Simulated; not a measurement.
Subject: the energy of one form of Li over another. The value is E(A) − E(B), in meV per atom.

A: Li (diamond, Fd-3m), 2 atoms in the cell; this is a structure built by hand that this text hasn't matched to a measured one, k-point mesh 16×16×16 on the run's own vectors.
```xyz
2
Lattice="0.0000 2.9598 2.9598 2.9598 0.0000 2.9598 2.9598 2.9598 0.0000" Properties=species:S:1:pos:R:3 pbc="T T T"
Li     4.4397     4.4397     4.4397
Li     2.9598     2.9598     2.9598
```

B: Li (bcc, Im-3m), 1 atom in the cell, k-point mesh 24×24×24 on the run's own vectors.
```
Li
1.0
   -1.71685     1.71685     1.71685
    1.71685    -1.71685     1.71685
    1.71685     1.71685    -1.71685
Li
1
Direct
  0.00000   0.00000   0.00000
```

Plane-wave PAW calculations with the program, its default PAW set, cutoff 500 eV. The structures are at rest with PBE; other levels are single points on them. Neutral cells; Fermi-Dirac smearing of at most 0.10 eV in the solids, energies taken to zero width. The lattices are those relaxed with PBE, so at other levels the solids can be strained. A dispersion term (D3(BJ), or D4 for r2SCAN) was computed beside these levels and is taken off wherever the name lacks it. Static lattices, no vibrational contributions. No phonons were computed, so the higher form may be unstable once its symmetry is let go.

Q: Predict the value from r2SCAN.

A: 523 meV/atom for A less B, so Li (bcc, Im-3m) (B) lies lower.
